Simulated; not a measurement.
# Amorphous Si$_{40}$O$_{20}$

A CHGNet melt-quench gave the starting glass, which DFT then relaxed. O atoms were pushed apart under 1.9 Å during the dynamics, to hinder bonds among them. The hot cell started wider than the set density and was brought back towards it in steps. It is the lowest in DFT energy of 2 quenches. It is a model cell: composition and starting density were chosen by hand, and all elements were melted together. No dispersion term was used. It was annealed in between by ab initio MD, 81 steps of 2.0 fs from 1760 K.

Methods: PBE, scalar-relativistic without spin-orbit coupling; HSE06, scalar-relativistic without spin-orbit coupling. Geometry, pressure, stress and energy are those of the PBE run. Its sampling: a 2×2×2 Γ-centred mesh; Fermi-Dirac width 0.02 eV; no spin polarisation. Other functionals are single points at the zone centre (r2SCAN at 500 eV; exact exchange cut at the cell's faces), free to take moments where seeds were set. The usual formal charges leave 120 electrons over, so the level spacing at the Fermi energy parts defect or band states and needn't be the band gap. The spacing is well above the smearing width but comparable to the bands' dispersion over the mesh, so it is a value of this cell and mesh.

- Number of atoms in the cell = 60
- Density (held, not predicted) = 2.19 g/cm³
- Volume per atom = 18.24 Å³
- Pressure on a 2×2×2 Γ-centred mesh = -13.2 kbar
- Largest force and stress component on that mesh (the relaxation ran on the zone centre alone) = 0.36 eV/Å and 2.1 GPa
- Energy relative to alpha cristobalite + silicon (lowest mix at this level among the phases computed, not always the ambient ones) = 0.402 eV/atom
- Level spacing at the Fermi energy on a 2×2×2 Γ-centred mesh (PBE) = 0.31 eV
- Level spacing at the Fermi energy at the zone centre (PBE) = 0.46 eV
- Level spacing at the Fermi energy at the zone centre (HSE06) = 0.82 eV

Neighbours within Si-Si 2.60 Å, Si-O 1.92 Å, O-O 1.58 Å count as bonded. Two cations that share two anions don't count as bonded, nor two that share one unless they lie closer than Si-Si 2.38 Å.

```
Item                                                                                                                                 Result
---------------------------------  --------------------------------------------------------------------------------------------------------
Mean coordination of Si by anions  1.00 (19 with 0, 9 with 1, 6 with 2, 5 with 3, 1 with 4); 120 close contacts or bonds to cations besides
Mean coordination of O                                                                                                     2.00 (20 with 2)
Mean Si-Si bond                                                                                        2.404 Å (spread 0.064 Å, 60 counted)
Mean Si-O bond                                                                                         1.671 Å (spread 0.021 Å, 40 counted)
```

Its density started from a set value of 2.19 g/cm³. Cooling (nominally 590 K/ps over its main leg) ran many orders faster than in experiment, which tends to leave more defects and strain. A cell of this size samples the disorder only roughly. The volume was held where the preparation left it, at a PBE pressure of -1.3 GPa (tension). Stress components on the final sampling reach 2.1 GPa. On a 2×2×2 Γ-centred mesh force components of up to 0.36 eV/Å stay, since the relaxation ran on the zone centre alone.
